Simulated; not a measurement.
A 33-atom cell of B interstitial in fcc Pd, charge 0, off equilibrium (a step of a relaxation). Method: PBE, PAW (plane waves to 420 eV). 6×6×6 shifted k-points, no spin polarisation. The relaxation began from host sites. No random moves were made, so the site's symmetry is held. Other starts of this defect can end lower.

```
33
Lattice="7.887 0.000 0.000 0.000 7.887 0.000 0.000 0.000 7.887" Properties=species:S:1:pos:R:3 pbc="T T T"
Pd     0.000     0.000    -0.062
Pd     0.000     2.033     1.972
Pd     2.033     0.000     1.972
Pd     1.996     1.996    -0.024
Pd     0.000     0.000     4.005
Pd     0.000     1.987     5.915
Pd     1.987     0.000     5.915
Pd     1.996     1.996     3.967
Pd     0.000     3.944    -0.015
Pd     0.000     5.854     1.972
Pd     1.987     3.944     1.972
Pd     1.996     5.892    -0.024
Pd     0.000     3.944     3.959
Pd     0.000     5.900     5.915
Pd     1.973     3.944     5.915
Pd     1.996     5.892     3.967
Pd     3.944     0.000    -0.015
Pd     3.944     1.987     1.972
Pd     5.854     0.000     1.972
Pd     5.892     1.996    -0.024
Pd     3.944     0.000     3.959
Pd     3.944     1.973     5.915
Pd     5.900     0.000     5.915
Pd     5.892     1.996     3.967
Pd     3.944     3.944    -0.002
Pd     3.944     5.900     1.972
Pd     5.900     3.944     1.972
Pd     5.892     5.892    -0.024
Pd     3.944     3.944     3.945
Pd     3.944     5.914     5.915
Pd     5.914     3.944     5.915
Pd     5.892     5.892     3.967
B      0.000     0.000     1.972
```

Question: Which atoms (counted from 1) feel the largest forces, and how much energy is released by the end of this relaxation?

Answer: 
```csv
atom,Fx,Fy,Fz,size (eV/Å)
Pd1,0.00,0.00,-0.40,0.40
Pd2,0.00,0.40,0.00,0.40
Pd3,0.40,0.00,0.00,0.40
Pd5,0.00,0.00,0.40,0.40
Pd10,0.00,-0.40,0.00,0.40
Pd19,-0.40,0.00,0.00,0.40
```
Relaxation lowers the energy by 0.032 eV.
